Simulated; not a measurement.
PbTiO3, pressure series

The reference is PbTiO3 in the cubic perovskite structure (space group Pm-3m, No. 221; a = 3.936 Å).

Cell and atoms are relaxed at each pressure.

Levels (PAW, earlier PAW set): r2SCAN (500 eV, scalar-relativistic without spin-orbit coupling); HSE06 (420 eV, no SOC).

Band gaps by level, all at the geometries relaxed with r2SCAN:

| case | r2SCAN | HSE06 |
|---|---|---|
| base | 1.93 eV | 2.74 eV |
| pressure −2 GPa | 1.94 eV | 2.75 eV |
| pressure −1 GPa | 1.93 eV | 2.75 eV |
| pressure 1.8 GPa | 1.92 eV | … |
| pressure 4.2 GPa | 1.90 eV | … |
| pressure 9 GPa | 1.87 eV | … |
| pressure 30 GPa | 1.71 eV | … |
| pressure 60 GPa | 1.46 eV | 2.22 eV |

Question: Complete the table.

Answer: 
- pressure 1.8 GPa, HSE06: 2.73 eV
- pressure 4.2 GPa, HSE06: 2.71 eV
- pressure 9 GPa, HSE06: 2.67 eV
- pressure 30 GPa, HSE06: 2.50 eV

Single points use the geometry relaxed with r2SCAN. HSE06 gaps are upper bounds (no full band path). Spin-orbit coupling, missing from the scalar runs, can matter with Pb. Load acts through the strain it causes; cell and atoms are relaxed under it. Stability against distortions was not tested. Competing high-pressure phases were not computed. The final runs are not spin-polarised. Many cubic perovskites are stable only at high temperature; tilts and polar distortions were not tested. This is not the structure that PbTiO3 has at room temperature and ambient pressure.
